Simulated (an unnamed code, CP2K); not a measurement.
Cl (P1, 4 atoms in the cell) computed with different codes at matched settings

Zone-centre phonon calculation.

```
CELL_PARAMETERS angstrom
      2.24000    -3.12000     0.00000
      2.24000     3.12000     0.00000
      0.00000     0.00000     8.26000
ATOMIC_POSITIONS crystal
  Cl 0.87731 0.88016 0.89943
  Cl 0.62048 0.61789 0.39772
  Cl 0.38146 0.37820 0.60284
  Cl 0.12075 0.12376 0.10000
```

Shared settings, as the unnamed code writes them: kpoints.mp_grid.grid = 7 7 3; scf.occupations.method = fermi_dirac; scf.occupations.width = 0.02 eV. Potentials and cutoffs stand in the table.

```json
[
 {"code": "unnamed code", "model": "PBE, PAW files", "highest zone-centre frequency (cm⁻¹)": "544", "cutoff": "default"},
 {"code": "CP2K", "model": "PBE, GPW, DZVP-MOLOPT-SR-GTH basis, GTH-PBE potentials (GTH_POTENTIALS)", "highest zone-centre frequency (cm⁻¹)": "549", "cutoff": "grid 400 Ry"}
]
```

The spread over the programs that give each value: highest zone-centre frequency about 5 cm⁻¹.

CP2K uses small atom-centred bases, whose incompleteness enters pressures, forces and empty levels differently from a plane-wave cutoff.

The starting cell has typed, rounded lattice constants, without a prior relaxation at this level. Its atoms were displaced at random from the sites of space group no. 64.

Keys are those of the unnamed code.
